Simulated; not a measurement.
Consider a (0001) superlattice of 6 layers of ZnSe and 6 of CdSe (both in the wurtzite type), in-plane lattice that of CdSe strained by +3 %; the cell holds Zn6Se12Cd6 (ZnSe held in this type, which need not be the stable form). Offsets are the edge of CdSe less that of ZnSe. Slopes are taken along the normal, in the direction from cation to anion on the bonds parallel to it.

Methods: PBE (plane waves to 420 eV, PAW); HSE06 (plane waves to 420 eV, PAW). Geometries and values that name no level are of the first. Scalar-relativistic, without spin–orbit coupling; PBE gaps are too small against experiment. Its k-point mesh 6×6×1, Fermi–Dirac width 0.01 eV. HSE06 ran on meshes of its own (6×6×3); its edges and gaps are taken over the mesh and over extra points off it, mostly where PBE has its edges.

Task: Predict its period, strains, gap, potential slopes and valence offset.

Result: 
- period: 39.70 Å
- in-plane lattice vector: 4.514 Å
- strain of bulk ZnSe held on this lattice, in plane and along the normal: +11.53 %, then -5.73 %
- strain of bulk CdSe held on this lattice, in plane and along the normal: +3.00 %, then -2.48 %
- PBE gap of the superlattice over the mesh and listed points off it: 0.44 eV
- slope of the mean potential energy in ZnSe: -2.6 MV/cm × e
- slope of the mean potential energy in CdSe: +2.5 MV/cm × e
- valence offset, CdSe less ZnSe (PBE): +0.15 eV
- valence offset, CdSe less ZnSe (HSE06 edges on the PBE line-up): +0.15 eV
